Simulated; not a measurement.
Take FeO in the rock salt structure (space group Fm-3m, No. 225; a = 4.3089 Å; ferromagnetic) as the base.

Calculations: plane-wave PAW DFT at the PBE level (unnamed code 420 eV), spin-orbit coupling left out.

For the base:

```
Property                                 Value
-----------------------------  ---------------
Magnetic state                   ferromagnetic
Largest site moment                    3.45 μB
Space group                    Fm-3m (No. 225)
Shortest interatomic distance          2.154 Å
```

The change: the moments start antiparallel in the pattern ↑↓ in a 4-atom cell (cell doubled with q = (0, 0, 1/2) in the reciprocal basis of the base), and the cell is relaxed again.

Starting cell:

```
FeO
1.0
   -2.15447     2.15447     0.00000
   -2.15447     0.00000    -2.15447
   -4.30895    -2.15447     2.15447
O Fe
2 2
Direct
  0.00000   0.00000   0.00000
  0.50000   0.50000   0.50000
  0.75000   0.75000   0.75000
  0.25000   0.25000   0.25000
```

Signs of the starting moments, in the order of the atoms: 0 0 + −.

Task: Predict the new magnetic state.

Result: The magnetic state changes from ferromagnetic to antiferromagnetic (moments cancel).

Task: What does the calculation give for the largest site moment after the change?

Result: The largest site moment falls by 0.18 μB to 3.27 μB.

Task: What happens to the energy relative to the base?

Result: The energy shrinks by 0.02 eV/atom (to 0.01 eV only: unlike meshes or grids).

Task: Predict the new space group.

Result: The space group (of the atoms, moments ignored) goes from Fm-3m (No. 225) to R-3m (No. 166).

Task: What happens to the shortest interatomic distance?

Result: The shortest interatomic distance drops by 0.009 Å to 2.145 Å.

Other magnetic orders, which the real material may have, were not ruled out. Stability against distortions was not tested. No Hubbard U is applied, and correlation can decide whether such a compound is a metal. In its common phase, real FeO is an antiferromagnetic insulator at low temperature.
